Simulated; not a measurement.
hcp Ti (0 0 1) on alpha cristobalite (1 0 1), 1 O added to 3 surface sites at each interface (film strained to the substrate, started from cuts of the bulks and a machine-learned relaxation)

A periodic stack without vacuum, hcp Ti (0 0 1) on alpha cristobalite (1 0 1), 1 O added to 3 surface sites at each interface (film strained to the substrate, started from cuts of the bulks and a machine-learned relaxation): substrate slab Si14O28, film Ti24O2, surface cells [[0, 1], [-1, 0]] and [[-3, 0], [-1, -2]], film strained by -1.0 and -0.1 %, outermost planes OSi/OSi and Ti/Ti as cut, which need not be the usual terminations and can put a slab off its formula.

The start was prepared with a machine-learned potential, and the result is one local minimum, with the in-plane cell held and forces under 0.04 eV/Å; the film can end far from its bulk form.

Computed with PBE (plane waves to 420 eV, PAW). No spin–orbit coupling; the runs are not spin-polarised; PBE gaps are too small against experiment. Its k-point mesh 3×5×1, Fermi–Dirac width 0.05 eV.

- interface area = 44.4 Å²
- period = 23.19 Å
- gaps between the outermost planes at the two interfaces = 0.32 and 0.47 Å
- Si–Ti contacts across the interfaces within 1.22 times the sum of covalent radii = 17, mean 2.91 Å
- O–Ti contacts across the interfaces within 1.22 times the sum of covalent radii = 14, mean 2.16 Å

```
CELL_PARAMETERS angstrom
      8.73086    -0.00024     0.05365
      0.00003     5.08311     0.00707
      0.14297     0.04924    23.19208
ATOMIC_POSITIONS crystal
  Si 0.90978 0.71367 0.04213
  Si 0.47095 0.21428 0.03991
  Si 0.46624 0.40991 0.16834
  Si 0.28820 0.77621 0.00073
  O  0.08856 0.75826 0.01844
  O  0.85851 0.41150 0.03630
  O  0.51867 0.33450 0.10286
  O  0.81887 0.87360 0.98797
  O  0.36702 0.94099 0.05492
  O  0.87663 0.83626 0.10494
  O  0.32551 0.43497 0.01452
  O  0.28057 0.40724 0.17363
  Si 0.60787 0.91256 0.22609
  Si 0.12161 0.31665 0.20424
  Si 0.11153 0.34291 0.34099
  Si 0.93331 0.82585 0.17223
  O  0.79247 0.90961 0.21440
  O  0.52593 0.70386 0.18361
  O  0.14295 0.28453 0.27317
  O  0.54246 0.20591 0.21377
  O  0.07388 0.03109 0.17871
  O  0.57196 0.84458 0.29314
  O  0.98930 0.53024 0.18843
  O  0.93391 0.43751 0.34964
  Si 0.24810 0.83649 0.40023
  Si 0.79070 0.37644 0.39299
  Si 0.75766 0.34058 0.51650
  Si 0.59265 0.86953 0.36251
  O  0.42682 0.93043 0.39276
  O  0.22584 0.57939 0.35935
  O  0.86096 0.39989 0.45944
  O  0.13899 0.07739 0.37890
  O  0.72104 0.08973 0.37755
  O  0.19707 0.75750 0.46659
  O  0.65523 0.59013 0.38646
  O  0.60496 0.20998 0.49004
  Si 0.45664 0.12884 0.53121
  Si 0.28648 0.63285 0.52343
  O  0.69998 0.57599 0.56219
  O  0.83397 0.14103 0.56635
  O  0.45533 0.80123 0.51574
  O  0.31318 0.31343 0.50610
  Ti 0.66162 0.28669 0.62918
  Ti 0.33236 0.25929 0.63005
  Ti 0.48744 0.75612 0.60959
  Ti 0.99590 0.28702 0.62566
  Ti 0.16893 0.76058 0.63168
  Ti 0.84066 0.78889 0.61273
  Ti 0.48663 0.44801 0.72138
  Ti 0.15522 0.39369 0.72717
  Ti 0.34767 0.94405 0.72596
  Ti 0.83784 0.45847 0.72741
  Ti 0.96903 0.95657 0.71821
  Ti 0.65978 0.91355 0.71162
  Ti 0.66290 0.25920 0.83489
  Ti 0.33627 0.34352 0.82715
  Ti 0.53648 0.76350 0.81425
  Ti 0.99394 0.29462 0.84477
  Ti 0.13952 0.78796 0.81308
  Ti 0.84343 0.79089 0.82328
  Ti 0.49365 0.36698 0.93291
  Ti 0.20911 0.33360 0.93984
  Ti 0.34440 0.88298 0.89804
  Ti 0.78667 0.26123 0.96750
  Ti 0.01313 0.84833 0.92619
  Ti 0.67166 0.77278 0.91848
  O  0.01273 0.60209 0.58000
  O  0.99798 0.24395 0.93184
```
